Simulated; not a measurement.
## Short convergence ladders for LaAlO3 (P4mm, 5 atoms in the cell)

```xyz
5
Lattice="3.8291 0.0000 0.0000 0.0000 3.8291 0.0000 0.0000 0.0000 3.8291" Properties=species:S:1:pos:R:3 pbc="T T T"
La     0.0000     0.0000     0.0500
Al     1.9145     1.9145     1.9145
O      1.9145     0.0000     1.9145
O      0.0000     1.9145     1.9145
O      1.9145     1.9145     0.0000
```

Base method: PBE (plane waves, PAW).

Base settings: basis.ecutwfc = 30.9 Ry; kpoints.mp_grid.grid = 7 7 7; hamiltonian.xc = pbe; hamiltonian.pseudopotentials = {kind: paw} (the program's default PAW files); scf.occupations.method = fermi_dirac; scf.occupations.width = 0.0015 Ry.

The count of work is k-points × plane waves × bands × iterations; it is no time. 

**The cutoff for other potential files**

Level: DFT, PBE, plane waves, harder PAW files (source: dft).

In this ladder: hamiltonian.pseudopotentials = {kind: paw, source: dft}.

The second cell is the first with its lattice scaled by 0.98.

The mesh stays at the base's, so the ladder's end is converged at best in this setting alone.

The first pressure column holds the program's estimate of the finite-basis (Pulay) stress, which hides part of the cutoff error; the other is without it.

Only quantities that move along the ladder and can be compared are tabulated.

| basis.ecutwfc | free energy less the last step's (meV/atom) | energy of the compressed cell less the first (meV/atom) | pressure (GPa) | pressure without the Pulay estimate (GPa) | largest difference of a force vector from the last step's (eV/Å) | count of work / last |
|---|---|---|---|---|---|---|
| 30.9 Ry | 1678.07 | 33.25 | 0.11 | -105.81 | 0.049 | 0.13 |
| 37.5 Ry | 409.38 | 13.45 | -2.31 | -34.41 | 0.003 | 0.16 |
| 47.8 Ry | 35.05 | 14.89 | -2.38 | -6.43 | 0.001 | 0.23 |
| 58.1 Ry | 2.02 | 15.09 | -2.29 | -2.62 | 0.000 | 0.35 |
| 68.4 Ry | 0.41 | 15.11 | -2.29 | -2.30 | 0.000 | 0.45 |
| 82 Ry | 0.26 | 15.11 | -2.29 | -2.30 | 0.000 | 0.52 |
| 102.5 Ry | 0.14 | 15.10 | -2.29 | -2.30 | 0.000 | 0.73 |
| 136.7 Ry | 0.00 | 15.10 | -2.29 | -2.30 | 0.000 | 1.0 |

Coarsest basis.ecutwfc that holds the energy of the compressed cell less the first within 1 meV/atom of the last step, with all finer ones: 47.8 Ry, at 0.23 of the last step's count of work; the step before is off by 1.7 meV/atom.

Coarsest basis.ecutwfc that holds the pressure without the Pulay estimate within 0.5 GPa of the last step, with all finer ones: 58.1 Ry, at 0.35 of the last step's count of work; the step before is off by 4.1 GPa.

Coarsest basis.ecutwfc that holds the forces within 0.02 eV/Å of the last step, with all finer ones: 37.5 Ry, at 0.16 of the last step's count of work; the step before is off by 0.049 eV/Å.

The energy difference between the two cells stays within 1 meV/atom of the last step's from 47.8 Ry on, the total only from 68.4 Ry on: much of the error is common to both cells and cancels.

At the lowest cutoff the pressure without the Pulay estimate lies 104 GPa under the last step's, the usual sign of Pulay stress in an incomplete plane-wave basis.

**The density cutoff**

The second cell is the first with its lattice scaled by 0.98.

The mesh stays at the base's, so the ladder's end is converged at best in this setting alone.

Only quantities that move along the ladder and can be compared are tabulated.

```csv
basis.ecutrho_ratio,free energy less the last step's (meV/atom),energy of the compressed cell less the first (meV/atom),pressure (GPa)
2,-4.32,15.95,-1.64
3,0.09,14.94,-2.34
4,0.01,14.96,-2.33
5,0.01,14.96,-2.33
6,0.00,14.96,-2.33
8,0.00,14.96,-2.33
10,0.00,14.96,-2.33
12,0.00,14.96,-2.33
16,0.00,14.96,-2.33
```

Coarsest basis.ecutrho_ratio that holds the energy of the compressed cell less the first within 0.5 meV/atom of the last step, with all finer ones: 3; the step before is off by 0.99 meV/atom.

Coarsest basis.ecutrho_ratio that holds the pressure within 0.1 GPa of the last step, with all finer ones: 3; the step before is off by 0.69 GPa.

Coarsest basis.ecutrho_ratio that holds the free energy within 0.5 meV/atom of the last step, with all finer ones: 3; the step before is off by 4.3 meV/atom.

The energy difference between the two cells stays within 1 meV/atom of the last step's from 2 on, the total only from 3 on: much of the error is common to both cells and cancels.

On the base run: the starting cell has typed, rounded lattice constants, without a prior relaxation at this level. Its lattice was rescaled by up to half a per cent. One atom was moved a little off its site on purpose.

Keys are those of the program.
